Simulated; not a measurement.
DFT, PBE, plane waves, the program's default PAW files: 3C-SiC, 2 atoms. Basis and mesh were picked for this test and aren't claimed converged.

```yaml
cell: 3.08, 3.08, 3.08 Å; 60, 60, 60°
task: phonons
k mesh: 8×8×8
hamiltonian.xc: pbe
kind_of_files: paw
scf.occupations.method: fixed
phonons.method: dfpt
phonons.qmesh: 4×4×4
memory maximum (--max-ram): 200GiB
accuracy: medium (default)
basis.precision: auto (default)
basis.xc_grid: 2 (default)
scf.eigensolver.kind: auto (default)
scf.mixing.algorithm: auto (default)
scf.mixing.preconditioner: auto (default)
scf.convergence.dr2_threshold: 1e-11 (default)
scf.lower_state_search: light (default)
k-points after symmetry: 29
bands_at_the_start: 8
electrons: 8
plane waves at Γ: 411
cutoff (eV): 420
FFT grid: 24×24×24
symmetry_operations: 24
```

It runs on a single node (Arm Neoverse V2, 96 cores on 1 socket, no SMT, 1 L3 cache group; 94 cores' worth of CPU time may be used).

Wall times, medians of two to five repeats, each run alone on the node (launch to exit). Unless noted, each process is bound to its own block of adjacent cores. Build: release build for Arm (Neoverse V2), one process with threads. Other compilers and libraries give other times. Scratch files lie in a memory file system.

Started as
```bash
OMP_NUM_THREADS=32 DFT_TIMINGS=1 dft run --backend cpu --threads 32 --max-ram 200GiB --events-out run.ndjson --runs-dir run.runs --progress --plain run.yaml
```
(32 threads, phonons.method = dfpt, phonons.qmesh = 4×4×4, phonons.supercell = not set) it takes 3.8 s and 7 SCF iterations (all cycles of the run, searches included).

Task: What happens to the run time with phonons.method = fd, phonons.qmesh = not set, phonons.supercell = 4×4×4?

Result: About 16 s (2 runs within 1 %): 4.2× as long. What the program resolved moves too: eigensolver slots from 29 to 6, family of the preconditioner from none to Resta, residual threshold (eV) from 1e-11 to 6.25e-12. SCF iterations (all cycles of the run, searches included) go from 7 to 17; applications of H to a band go from 335454 to 71450. The counts of H applications don't measure the same work: finite differences run on the 4×4×4 supercell, with 25893 plane waves at Γ against 411 in the primitive cell used by DFPT. Both runs give the same optical frequency at Γ, 786.82 cm⁻¹ (without LO–TO splitting).

Keys are those of the program.
